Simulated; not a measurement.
Here is the system:

```
CaO
1.0
    3.39914     0.00000     0.00000
    0.00000     3.39914     0.00000
    1.69957    -1.69957     2.40355
Ca O
1 1
Direct
  0.00000   0.00000   0.00000
  0.50000   0.50000   0.00000
```

Space group of this cell: Fm-3m, rock salt. The cell is taken as given; by r2SCAN its mean pressure is -0.9 GPa.

The current runs along the normal of the first two printed vectors, the (001) plane. All runs by the program, plane waves and PAW, without spin-orbit coupling; the base is r2SCAN.

```tsv
run	mean pressure (GPa)	gap (eV)	mid-gap κ (1/Å)
base	-0.9	4.20	0.323
all lengths scaled by 0.98	6.9	4.18	0.327
all lengths scaled by 1.02	-6.8	4.20	0.317
lengths across the current scaled by 0.98, ions clamped	4.2	4.15	0.324
lengths across the current scaled by 1.02, ions clamped	-4.9	[?]	[?]
lengths along the current scaled by 0.97, ions clamped	3.1	[?]	0.327
lengths along the current scaled by 1.03, ions clamped	-3.8	[?]	[?]
```

Question: What belongs in the gaps?

Answer: 
- lengths across the current scaled by 1.02, ions clamped, gap (eV): 4.13
- lengths across the current scaled by 1.02, ions clamped, mid-gap κ (1/Å): 0.322
- lengths along the current scaled by 0.97, ions clamped, gap (eV): 4.06
- lengths along the current scaled by 1.03, ions clamped, gap (eV): 4.16
- lengths along the current scaled by 1.03, ions clamped, mid-gap κ (1/Å): 0.316
